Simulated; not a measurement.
Starting structure for H2O on the (000-1) surface of 4H silicon carbide (H on every top atom; a constructed slab, bottom: 1 H on 1 bottom sites), one in a cell of 33 Å², started at the site 'hollow H-H-H over Si at depth 1.7 Å'.

Host crystal: 4H silicon carbide, with a band gap (PBE, scalar-relativistic without spin-orbit coupling).

```xyz
43
Lattice="6.1882 0.0000 0.0000 -3.0941 5.3591 0.0000 0.0000 0.0000 30.0000" Properties=species:S:1:pos:R:3 pbc="T T T"
Si     1.5470     0.8932    11.0627
Si     0.0000     3.5727    11.0627
Si     4.6411     0.8932    11.0627
Si     3.0941     3.5727    11.0627
C      0.0000     0.0000    11.6969
C     -1.5470     2.6796    11.6969
C      3.0941     0.0000    11.6969
C      1.5470     2.6796    11.6969
Si     0.0000     0.0000    13.5908
Si    -1.5470     2.6796    13.5908
Si     3.0941     0.0000    13.5908
Si     1.5470     2.6796    13.5908
C      0.0000     1.7864    14.2214
C     -1.5470     4.4659    14.2214
C      3.0941     1.7864    14.2214
C      1.5470     4.4659    14.2214
Si     0.0000     1.7864    16.1229
Si    -1.5470     4.4659    16.1229
Si     3.0941     1.7864    16.1229
Si     1.5470     4.4659    16.1229
C      0.0000     0.0000    16.7613
C     -1.5470     2.6796    16.7613
C      3.0941     0.0000    16.7613
C      1.5470     2.6796    16.7613
Si     0.0000     0.0000    18.6561
Si    -1.5470     2.6796    18.6561
Si     3.0941     0.0000    18.6561
Si     1.5470     2.6796    18.6561
C      1.5470     0.8932    19.2525
C      0.0000     3.5727    19.2525
C      4.6411     0.8932    19.2525
C      3.0941     3.5727    19.2525
H      1.5470     0.8932     9.5626
H      0.0000     3.5727     9.5626
H      4.6411     0.8932     9.5626
H      3.0941     3.5727     9.5626
H      1.5470     0.8932    20.3584
H      0.0000     3.5727    20.3584
H      4.6411     0.8932    20.3584
H      3.0941     3.5727    20.3584
O      0.0000     0.0000    21.1384
H      0.6000     0.7700    21.2884
H      0.6000    -0.7700    21.2884
```

Level of theory: PBE (plane waves to 420 eV, PAW).

Slab: 43 atoms, 10.8 Å thick at the start with caps and adatoms under the adsorbate (thin: gaps and levels are the slab's own); k 4x4x1, smearing 0.01 eV, dipole-corrected; 20 atoms held, the rest relaxed; no symmetry held; no spin, no spin-orbit, no U, no dispersion correction. Held atoms (counted from 1): 1, 2, 3, 4, 5, 6, 7, 8, 9, 10, 11, 12, 13, 14, 15, 16, 33, 34, 35, 36.

Task: Which atoms move most when this structure relaxes, how far, and what energy is gained?

Result: the energy falls by 1.59 eV. At the end no host atom lies within bonding distance. In PBE it is, or lies within 0.03 eV of, the lowest of the starts that converged. Moves over a fifth of the largest (Å, atoms counted from 1):

```csv
atom,Δx,Δy,Δz
H42,-0.35,0.01,2.20
O41,-0.29,0.20,1.81
H43,-0.27,0.58,1.03
```

Path of the relaxation:

| step | E − E_final (eV) |
|---|---|
| 1 | 1.589 |
| 4 | 0.384 |
| 7 | 0.081 |
| 10 | 0.025 |
| 14 | 0.011 |
| 19 | 0.004 |
| 23 | 0.001 |
| 26 | 0.000 |
